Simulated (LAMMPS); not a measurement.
Size series of Si (diamond structure), shape wire: energies at 0 K of the shapes as cut and relaxed, without annealing. The wires are bare and periodic along their axis, with nominal diameters of 12, 20 and 30 Å in the order of the rows; atoms are counted per periodic cell.

Level of theory: classical MD, pair style tersoff, file SiC_Erhart-Albe.tersoff, run in LAMMPS.

```json
[
 {"atoms": "150", "energy above bulk": "0.663 eV/atom"},
 {"atoms": "534", "energy above bulk": "0.428 eV/atom"},
 {"atoms": "1158", "energy above bulk": "0.263 eV/atom"}
]
```

Caution (rows 150; 534): the potential energy dips on heating as the particle rearranges, so no melting point is read from it.
